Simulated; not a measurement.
Take Cs₂AgBiBr₆ (space group Fm-3m, No. 225) as the base.

```yaml
crystal:
  lattice:
    - [0.00000, 5.59364, 5.59364]
    - [5.59364, 0.00000, 5.59364]
    - [5.59364, 5.59364, 0.00000]
  atoms:
    - { symbol: Cs, position: [0.25000, 0.25000, 0.25000] }
    - { symbol: Cs, position: [0.75000, 0.75000, 0.75000] }
    - { symbol: Ag, position: [0.50000, 0.50000, 0.50000] }
    - { symbol: Bi, position: [0.00000, 0.00000, 0.00000] }
    - { symbol: Br, position: [0.74608, 0.25392, 0.25392] }
    - { symbol: Br, position: [0.25392, 0.74608, 0.74608] }
    - { symbol: Br, position: [0.25392, 0.74608, 0.25392] }
    - { symbol: Br, position: [0.74608, 0.25392, 0.74608] }
    - { symbol: Br, position: [0.25392, 0.25392, 0.74608] }
    - { symbol: Br, position: [0.74608, 0.74608, 0.25392] }
```

Cartesian axes are those of the cell as printed.

Method: PBEsol, without spin-orbit coupling.

Strains are applied to the cell and any free atomic positions relax; under biaxial strain the out-of-plane vector relaxes too; under stress the whole cell relaxes.

One change was made to it. Results:

| quantity | base | after |
|---|---|---|
| energy relative to the base (free energy F) | 0 meV/atom | +36 meV/atom |
| band gap | 1.10 eV | 1.30 eV |

Task: Which of these changes matches the shifts?
A) isotropic strain +4.08 %
B) uniaxial stress, 1 GPa tension along z
C) uniaxial strain ε_xx = −0.63 %
D) biaxial strain −2.05 %, plane normal [111], relaxed out of plane
E) uniaxial strain ε_yy = +4.87 %

Result: A, isotropic strain +4.08 %. For comparison, the band gap in the other runs: uniaxial stress, 1 GPa tension along z gives 1.01 eV; uniaxial strain ε_xx = −0.63 % gives 1.05 eV; uniaxial strain ε_yy = +4.87 % gives 1.05 eV; biaxial strain −2.05 %, plane normal [111], relaxed out of plane gives 1.05 eV.

Spin-orbit coupling, missing from the scalar runs, can matter with Bi. Stability under load was not tested beyond the relaxation.
